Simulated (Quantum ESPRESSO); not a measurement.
The end of a Quantum ESPRESSO log for YbZn (Pm-3m, 2 atoms in the cell) (DFT, PBEsol, plane waves, SSSP 1.1.2 efficiency (PBE) pseudopotentials):

```
     Self-consistent Calculation

     iteration #  1     ecut=    25.00 Ry     beta= 0.70

     total energy              =   -1462.58034481 Ry
     estimated scf accuracy    <       0.61439223 Ry

     iteration #  2     ecut=    25.00 Ry     beta= 0.70

     total energy              =   -1456.34747445 Ry
     estimated scf accuracy    <      74.32747447 Ry

     iteration #  3     ecut=    25.00 Ry     beta= 0.70

     total energy              =   -1463.19777385 Ry
     estimated scf accuracy    <       0.55980270 Ry

   [... 20 blocks of this kind left out ...]

     iteration # 24     ecut=    25.00 Ry     beta= 0.70

     total energy              =   -1463.19416230 Ry
     estimated scf accuracy    <          2.6E-10 Ry

     iteration # 25     ecut=    25.00 Ry     beta= 0.70
     End of self-consistent calculation

     the Fermi energy is    12.6719 ev

!    total energy              =   -1463.19416230 Ry
     estimated scf accuracy    <          8.3E-11 Ry
     smearing contrib. (-TS)   =      -0.01151553 Ry
     internal energy E=F+TS    =   -1463.18264677 Ry

     convergence has been achieved in  25 iterations

   [... lines left out ...]
     Total force =     0.000000     Total SCF correction =     0.000000
          total   stress  (Ry/bohr**3)                   (kbar)     P=    -1188.42
     new unit-cell volume =    198.33862 a.u.^3 (    29.39075 Ang^3 )
   [... lines left out ...]
     density =     13.47121 g/cm^3

CELL_PARAMETERS (alat=  6.79112956)
   0.858737469   0.000000000   0.000000000
   0.000000000   0.858737469   0.000000000
   0.000000000   0.000000000   0.858737469

ATOMIC_POSITIONS (alat)
Yb               0.0000000000        0.0000000000        0.0000000000
Zn               0.4293687343        0.4293687343        0.4293687343

     NEW-OLD atomic charge density approx. for the potential
     New effective cutoffs (rho, wfc):  270.46   33.79

     Self-consistent Calculation

     iteration #  1     ecut=    25.00 Ry     beta= 0.70
     c_bands:  2 eigenvalues not converged

 %%%%%%%%%%%%%%%%%%%%%%%%%%%%%%%%%%%%%%%%%%%%%%%%%%%%%%%%%%%%%%%%%%%%%%%%%%%%%%
     Error in routine c_bands (1):
     too many bands are not converged
 %%%%%%%%%%%%%%%%%%%%%%%%%%%%%%%%%%%%%%%%%%%%%%%%%%%%%%%%%%%%%%%%%%%%%%%%%%%%%%

     stopping ...
```

Main settings of its input:

```
setting                                                        value
-----------  -------------------------------------------------------
ecutwfc                                                        25 Ry
ecutrho                                                       200 Ry
occupations                                                 smearing
smearing                                                 fermi-dirac
degauss                                                 0.0073499 Ry
input_dft                                                     pbesol
potentials   {Yb: Yb.GGA-PBE-paw-v1.0.UPF, Zn: Zn_pbe_v1.uspp.F.UPF}
K_POINTS                                       automatic 3 3 3 0 0 0
conv_thr                                                    1e-10 Ry
```

Question: What can be behind this stop?

Answer: Most likely the low cutoff. At 25 Ry the basis is too small for these potentials, which gives a false stress (Pulay stress) that pulls the cell inwards: the log shows P = -1188 kbar. The first relaxation step then shrinks the cell edge to 0.859 of its start, and the diagonalisation fails in the first iteration on the squeezed cell. The first thing to try, not tested here, is a higher cutoff; another diagonalisation method may get past the stop but would leave the false stress.

The starting cell comes from a database of computed structures (which also holds hypothetical and non-ambient phases and stackings), without a prior relaxation at this level. Its lattice was rescaled by up to half a per cent. Spin-orbit coupling is off.
